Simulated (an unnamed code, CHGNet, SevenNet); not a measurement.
**TiGe₂ (Fddd, No. 70, 6 atoms in the cell; start mp-567889): properties by level of theory**

```
level (code)     equilibrium volume per atom (Å³/atom)  enthalpy of formation (eV/atom)
---------------  -------------------------------------  -------------------------------
CHGNet-r²SCAN                                    15.82                                …
SevenNet-0                                       16.16                                …
SevenNet-l3i5                                    16.17                                …
PBE-D4 (unnamed code)                                  15.65                                …
```

**Question.** Fill in the missing entries.

**Answer.** 
- CHGNet-r²SCAN, enthalpy of formation (eV/atom): -0.484
- SevenNet-0, enthalpy of formation (eV/atom): -0.470
- SevenNet-l3i5, enthalpy of formation (eV/atom): -0.443
- PBE-D4 (unnamed code), enthalpy of formation (eV/atom): -0.511

Caveats: the relaxation could not lower the start's symmetry, so the cell can be a saddle point above a distorted one (CHGNet-r²SCAN, SevenNet-0, SevenNet-l3i5, PBE-D4). The unnamed code's density-functional and Hartree–Fock values are scalar-relativistic unless marked +SOC, with PAW data made under PBE.

A start named mp-… is a Materials Project structure, which need not be a measured phase.
